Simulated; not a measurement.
The starting structures come from a database of crystals and need not be the phases stable at ambient conditions.

## Evanescent states of TlCl₂ (I4_1/a, not sure to be the ambient phase, 12 atoms a cell, 32.0 Å³ an atom) along the normal of (001)

All values below come from PBEsol (plane waves, PAW).

The gap is the functional's own, uncorrected, and κ follows it; spin-orbit coupling is left out.

Energies count from the valence-band top; κ is the least over a 4×4 mesh across the current.

```
E (eV)  κ (1/Å)  where
------  -------  -----
0.06      0.197  off Γ
0.17      0.284  off Γ
0.28      0.321  off Γ
0.39      0.334  off Γ
0.49        ___  off Γ
0.60        ___  off Γ
0.71        ___  off Γ
0.82        ___      Γ
0.94        ___      Γ
1.04        ___      Γ
1.16        ___      Γ
1.26        ___      Γ
1.38        ___      Γ
1.49        ___      Γ
1.59      0.304      Γ
1.71      0.289      Γ
1.81      0.264  off Γ
1.93      0.197  off Γ
```

Problem. What belongs in the gaps?

Solution. 
- 0.49, κ (1/Å): 0.344
- 0.60, κ (1/Å): 0.352
- 0.71, κ (1/Å): 0.357
- 0.82, κ (1/Å): 0.357
- 0.94, κ (1/Å): 0.354
- 1.04, κ (1/Å): 0.350
- 1.16, κ (1/Å): 0.344
- 1.26, κ (1/Å): 0.337
- 1.38, κ (1/Å): 0.328
- 1.49, κ (1/Å): 0.318
